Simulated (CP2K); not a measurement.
CP2K run on ZnSnP2 (I-42d, 8 atoms in the cell): self-consistent single point.

Computed with PBE, GPW, DZVP-MOLOPT-SR-GTH basis, GTH-PBE potentials (GTH_POTENTIALS) (CP2K).

```xyz
8
Lattice="6.9994 0.0000 0.0000 2.3493 6.5934 0.0000 -4.6743 -3.2967 4.0341" Properties=species:S:1:pos:R:3 pbc="T T T"
Zn     3.4997     0.0000     2.0171
Zn     0.0000     0.0000     0.0000
Sn     1.1746     3.2967     2.0171
Sn     4.6743     3.2967     0.0000
P      1.2183     0.7537     1.9308
P      4.7180     0.7537     0.0862
P      5.7932     4.1913     2.1033
P     -2.3808     0.8947     3.9479
```

Reference input (self-consistent single point, DFT PBE, GPW, DZVP-MOLOPT-SR-GTH basis, GTH-PBE potentials (GTH_POTENTIALS)): CUTOFF = 600 Ry; REL_CUTOFF = 40 Ry; KPOINTS/SCHEME = MONKHORST-PACK 4 4 4; GAMMA_CENTERED = T; XC_FUNCTIONAL = PBE; Zn/BASIS_SET = DZVP-MOLOPT-SR-GTH-q12; Zn/POTENTIAL = GTH-PBE-q12; Sn/BASIS_SET = DZVP-MOLOPT-SR-GTH-q4; Sn/POTENTIAL = GTH-PBE-q4; P/BASIS_SET = DZVP-MOLOPT-SR-GTH-q5; P/POTENTIAL = GTH-PBE-q5; METHOD = GPW. This run's input differs from it in these lines:

```diff
@@ -35,3 +35,3 @@
     &KPOINTS
-      SCHEME MONKHORST-PACK 4 4 4
+      SCHEME MONKHORST-PACK 6 6 6
       GAMMA_CENTERED T
```

Log, with long lists cut:

```
 SCF WAVEFUNCTION OPTIMIZATION

  Step     Update method      Time    Convergence         Total energy    Change
     1 NoMix/Diag. 0.40E+00      -     1.64137983      -154.7424355875 -1.55E+02
     2 Broy./Diag. 0.40E+00      -     0.09906419      -154.4523010411  2.90E-01
     3 Broy./Diag. 0.40E+00      -     0.03339288      -154.3639046984  8.84E-02
     4 Broy./Diag. 0.40E+00      -     0.00690669      -154.4955753382 -1.32E-01
     5 Broy./Diag. 0.40E+00      -     0.00343801      -154.4698923316  2.57E-02
     6 Broy./Diag. 0.40E+00      -     0.00074821      -154.4570402716  1.29E-02
   [... 2 lines left out ...]
     9 Broy./Diag. 0.40E+00      -     0.00001529      -154.4546765903 -4.55E-04
    10 Broy./Diag. 0.40E+00      -     0.00000515      -154.4548087374 -1.32E-04
    11 Broy./Diag. 0.40E+00      -     0.00000139      -154.4548153667 -6.63E-06
    12 Broy./Diag. 0.40E+00      -     0.00000015      -154.4548140136  1.35E-06
  *** SCF run converged in    12 steps ***

  Overlap energy of the core charge distribution:               0.00000000409642
  Self energy of the core charge distribution:               -239.82474450236481
  Core Hamiltonian energy:                                     68.05302861891884
  Hartree energy:                                              44.10447952383790
  Exchange-correlation energy:                                -26.78757765806445

  Total energy:                                              -154.45481401357608

 ENERGY| Total FORCE_EVAL ( QS ) energy [hartree]           -154.454814049837353

 FORCES| Atomic forces [hartree/bohr]
 FORCES|   Atom     x               y               z               |f|
 FORCES|      1 -1.67900541E-07  5.58270937E-07  6.20450003E-07   8.51360815E-07
   [... lines left out ...]

 STRESS| Analytical stress tensor [bar]
 STRESS|                        x                   y                   z
 STRESS|      x        7.22741587661E+03  -3.27661675914E+01  -2.83938751658E+01
 STRESS|      y       -3.27661675914E+01   7.25092914017E+03  -2.00305469464E+01
 STRESS|      z       -2.83938751658E+01  -2.00305469464E+01   7.27055560960E+03
 STRESS| 1/3 Trace                                             7.24963354213E+03
```

The run converged in 12 iterations. Against the reference run the free energy falls by 1.4 meV/atom, the pressure moves little (0.71 to 0.72 GPa), the largest force goes from 0.069 to 0.074 eV/Å and the gap on the mesh moves little (0.737 to 0.738 eV).

The starting cell comes from a database of computed structures (which also holds hypothetical and non-ambient phases and stackings), without a prior relaxation at this level. Its lattice was rescaled by a random factor within 2.5 % of one. Values carry the incompleteness of an atom-centred basis.

Cost on one core of a shared machine: roughly 2 min.
